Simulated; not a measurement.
# A self-consistent single point of Sr (Fm-3m, 1 atom in the cell) with the unnamed code

Level of theory: PBE, PAW files (plane waves; the unnamed code).

The input file:

Unnamed-code input:
```yaml
crystal:
  lattice:
    - [0.00000000, 3.03360500, 3.03360500]
    - [3.03360500, 0.00000000, 3.03360500]
    - [3.03360500, 3.03360500, 0.00000000]
  atoms:
    - { symbol: Sr, position: [0.00000000, 0.00000000, 0.00000000] }
kpoints:
  mp_grid: { grid: [8, 8, 8] }
hamiltonian:
  xc: pbe
  pseudopotentials: { paw: { folder: ./paw }, kind: paw }
scf:
  occupations: { method: fermi_dirac, width: 0.1 eV }
output:
  forces: true
  eigenvalues: true
  stress: true
```

Output (repeated stretches shortened):

```
WARN basis.ecutwfc = 420 eV, the default
WARN dft: RAYON_NUM_THREADS=1 ignored (pool sized by the plan → 1); use --threads N
Pseudopotentials: kind: paw
Pseudopotential: Sr, paw, valence charge 10
Crystal: 1 atoms, lattice volume = 55.835 Å³
Basis set: ecut = 420 eV, 1067 PW (Γ), exchange–correlation on 60×60×60 points (8 copies of the dense FFT grid, shifted against one another)
Bands: 9, of which v1, the nominal top of the filled ones, is band 5 counted from 1 (4 counted from 0)
Symmetry: 48 space group operations
Space group: Fm-3m (ITA 225), of the structure as read, at distance tolerance 3.8e-5 Å
k-points: 29 of 512
Initial density: superposition of atomic densities (chi_scale 0.1, normalization cell)
Initial wavefunctions: pseudopotential atomic-orbital guess
Eigensolver: davidson
Functional: x = pbe(κ = 0.804, μ = 0.2195149727645171), c = pbe(β = 0.06672455060314922)
SCF iter   1: F=—  HF=-3544.256295 eV  |F-HF|=—  |Δ(HF+E_count)|=         —  Δρ=5.09e-3  dr2=1.74e-2  ethr=3.10e-3  ⟨swp⟩=7.6  Hψ=2390  notcnv=0
all-band conjugate gradients solve this SCF's bands
preconditioner: auto → none
SCF iter   2: F=—  HF=-3544.261001 eV  |F-HF|=—  |Δ(HF+E_count)|=   4.71e-3  Δρ=3.44e-3  dr2=9.50e-3  ethr=1.74e-4  ⟨swp⟩=1.1  Hψ=498  notcnv=0
SCF iter   3: F=—  HF=-3544.263607 eV  |F-HF|=—  |Δ(HF+E_count)|=   2.61e-3  Δρ=5.96e-4  dr2=4.68e-4  ethr=9.50e-5  ⟨swp⟩=1.1  Hψ=264  notcnv=0
SCF iter   4: F=—  HF=-3544.263613 eV  |F-HF|=—  |Δ(HF+E_count)|=   5.48e-6  Δρ=1.78e-4  dr2=2.08e-5  ethr=4.68e-6  ⟨swp⟩=2.7  Hψ=414  notcnv=0
SCF iter   5: F=—  HF=-3544.263603 eV  |F-HF|=—  |Δ(HF+E_count)|=   9.82e-6  Δρ=2.47e-5  dr2=2.71e-7  ethr=2.08e-7  ⟨swp⟩=2.0  Hψ=402  notcnv=0
SCF iter   6: F=-3544.263603 eV  HF=-3544.263603 eV  |F-HF|=7.28e-12  |Δ(HF+E_count)|=   7.91e-8  Δρ=3.08e-6  dr2=3.67e-9  ethr=1.00e-9  ⟨swp⟩=7.9  Hψ=1644  notcnv=0
SCF 1 converged in 6 iterations: F = -3544.263603 eV  dr2 = 3.67e-9
SCF converged after 6 iterations
Free energy (F): -3544.263603 eV
Harris-Foulkes:  -3544.263603 eV  (|F-HF|=7.28e-12)
Internal energy: -3544.223667 eV  (E = F + TS)
E sigma→0 (E₀):  -3544.243635 eV
Entropy (-TS):   -0.039935 eV (-39.935 meV/atom)
Fermi energy:    4.952143 eV
--- Per-component energies (eV) ---
  E_band       = -137.313292
  E_kinetic    = 228.963907
  E_local      = -793.992693  (includes V_loc(G=0)·N_el)
  E_nonlocal   = 233.971840
  E_hartree    = 194.462871
  E_xc         = -173.225702
  E_vxc        = -152.819778  (∫ρ·V_xc dr)
  E_paw        = -2690.328525  (= ΣΔE_a)
  E_vpaw       = -42.361124  (= ΣTr[D̂ρ^β])
  E_aug_tail   = -0.000014  (compensation charges beyond the density's cutoff)
  E_ewald      = -544.075353
  E_smearing   = -0.039935  (= −TS)
  E_closure    = 0.000000  (closes the sum)
  Σ components = -3544.263603   (vs F -3544.263603, Δ=0.00e0)
--- Forces (eV/Å), atoms counted from 1 ---
  atom   1  Sr    -0.00000000    -0.00000000     0.00000000
  max |Σ_I F_I| component: 7.81e-32 eV/Å
--- Stress (GPa, compression-positive) ---
       -0.167801       0.000000       0.000000
       -0.000000      -0.167801       0.000000
        0.000000      -0.000000      -0.167801
  P = ⅓ Tr σ = -0.1678 GPa (-1.678 kbar)
  The stress holds the Pulay correction. Without it, at fixed plane waves, as pw.x and ABINIT print it: P = -0.1691 GPa
--- Band table (eV; the first three rows and the last of 29) ---
  k-point 0: bands = ["-31.6303", "-13.5214", "-13.5214", "-13.5214", "1.3661", "7.3230", "7.3230", "7.3230", "8.7678"]
  k-point 1: bands = ["-31.6284", "-13.5493", "-13.5252", "-13.5252", "1.6117", "6.9602", "7.4273", "7.4273", "8.6362"]
  k-point 2: bands = ["-31.6238", "-13.6156", "-13.5342", "-13.5342", "2.2953", "6.2448", "7.4707", "7.4707", "8.7138"]
  k-point 28: bands = ["-31.6130", "-13.6431", "-13.6431", "-13.5910", "5.0659", "5.6124", "5.6124", "7.1973", "10.0938"]
```

The run converged in 6 iterations.

The starting cell comes from a database of computed structures (which also holds hypothetical and non-ambient phases and stackings), without a prior relaxation at this level. The unnamed code's pressure includes its estimate of the finite-basis (Pulay) stress.
